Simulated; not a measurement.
# A computed series for GaN: thickness series

Start from GaN in the zinc blende structure (space group F-43m, No. 216; a = 4.549 Å). Axes: x, y, z lie along the cube axes.

Free-standing slabs (2 atom(s) a layer) normal to [110] with 15 Å of vacuum; in-plane cell held at bulk.

The values are results of PBE (PAW; 420 eV plane waves; scalar-relativistic without spin-orbit coupling), not measurements.

Before the change:

The band gap is 1.54 eV.

Task: The aim is a band gap between 1.19 eV and 1.26 eV. Which of these changes reaches it?
A. 1 layer
B. 3 layers
C. 7 layers
D. 6 layers

Result: B, 3 layers. It gives 1.21 eV; 6 layers gives 1.46 eV; 7 layers gives 1.42 eV; 1 layer gives 1.55 eV. Changes not listed may reach it too

Gaps are read on the SCF mesh and a high-symmetry path. Whether these cells are dynamically stable was not tested. This is not the structure that GaN has at room temperature and ambient pressure.
